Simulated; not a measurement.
The reference is MgTe in the wurtzite structure (space group P6_3mc, No. 186; a = 4.5609 Å, c = 7.4128 Å). Axes: x lies along a and z along c of the hexagonal cell.

Now apply this change: uniaxial stress, 2 GPa compression along z; all other stress components relax to zero.

Levels (PAW, earlier PAW set): PBEsol (420 eV, without spin-orbit coupling); HSE06 (420 eV, spin-orbit coupling left out); PBEsol+SOC (420 eV, with spin-orbit coupling).

One geometry, relaxed with PBEsol, under each level:

The valence-band top lists the three highest levels at Γ (Kramers pairs under SOC), from the VBM.

| level | band gap | lowest conduction level above the VBM at special points | valence-band top at Γ | electron mass | hole mass | pressure |
|---|---|---|---|---|---|---|
| PBEsol | 2.07 eV | Γ 2.07 eV; M 2.42 eV; A 2.87 eV | 0.00, -0.50, -0.50 eV | 0.82 mₑ along z, 0.21 mₑ across (at Γ) | 0.15 mₑ along z, 1.2 mₑ across (at Γ) | 0.67 GPa |
| HSE06 | (withheld) | (withheld) | – | – | – | – |
| PBEsol+SOC | 1.91 eV | Γ 1.91 eV; M 2.26 eV; A 2.71 eV; L 2.74 eV | 0.00, -0.39, -1.10 eV | 0.82 mₑ along z, 0.21 mₑ across (at Γ) | 0.16 mₑ along z, 0.72 mₑ across (at Γ) | 0.69 GPa |

Question: Give the withheld HSE06 results.

Answer: 
- HSE06, band gap: 2.92 eV
- HSE06, lowest conduction level above the VBM at special points: Γ 2.92 eV; M 3.23 eV; A 3.77 eV

Single points use the geometry relaxed with PBEsol. The spin-orbit shifts are approximate. With Te present, leaving out spin-orbit coupling can change the band edges. Load acts through the strain it causes; cell and atoms are relaxed under it. Effective masses come from finite differences of ±0.01 Å⁻¹. Beyond what the load breaks, stability against distortions was not tested.
